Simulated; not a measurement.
Base system: Mg$_{2}$Sn (space group Fm-3m, No. 225; a = 6.7456 Å).

Method: PBEsol (PAW, without spin-orbit coupling), earlier PAW set.

Base values:

```
Item                  Result
-------------------  -------
Band gap                zero
Gap character         absent
Lattice parameter a  6.746 Å
```

Perturbation: Si takes the place of Sn on all its sites; the structure is relaxed again.

Tabulated Pauling electronegativity and covalent radius: Sn 1.96, 1.39 Å; Si 1.90, 1.11 Å.

Problem. What does the calculation give for the band gap after the change?

Solution. The band gap goes from zero to 0.12 eV.

Problem. Estimate the effect on the gap character.

Solution. The gap character goes from absent to indirect, Γ → X.

Problem. What happens to the lattice parameter a?

Solution. The lattice parameter a decreases by 0.4201 Å, from 6.746 Å to 6.325 Å.

Stability against distortions was not tested. The zero gap of Mg2Sn and the small gap of Mg2Si can change with the level of theory: semilocal functionals such as PBEsol underestimate gaps, and both compounds are semiconductors in experiment.
